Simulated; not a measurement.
GeO2 under a change: Li interstitial (started 1.60 Å from the nearest host atom), symmetric start

The reference is a 24-atom supercell of GeO2 in the rutile structure (space group P4_2/mnm, No. 136; a = 4.428 Å, c = 2.884 Å) at its relaxed geometry.

Now apply this change: a neutral Li interstitial (started 1.60 Å from the nearest host atom), symmetric start, atoms relaxed at fixed cell.

The values are results of an electronic-structure code, PBEsol, PAW, cutoff 420 eV, no SOC, not measurements. k-mesh 6×6×6 (Γ-centred); smearing 0.01 eV (Fermi–Dirac).

```json
[
 {"quantity": "gap of the supercell", "base": "1.57 eV", "changed": "zero", "shift": "–"},
 {"quantity": "largest displacement of a host atom from its site in the perfect cell", "base": "–", "changed": "0.16 Å", "shift": "–"},
 {"quantity": "final site of the added atom", "base": "–", "changed": "6 O at 1.76–2.04 Å and 2 Ge at 2.36 Å", "shift": "–"}
]
```

The magnetic state is the one reached from the starting moments; the real material's order can differ, and small cells can't hold many antiferromagnetic ones. The cell is small, so the values are those of an ordered compound at a high defect concentration; dilute-limit values will differ. The mesh was chosen for an insulator and is coarse for the gapless case. The defect started on the symmetric site and kept its symmetry, so it may sit on a saddle. Seeded moments were not kept for Li interstitial (started 1.60 Å from the nearest host atom). The defect cell is spin-polarised and ends with 0.0 μB.
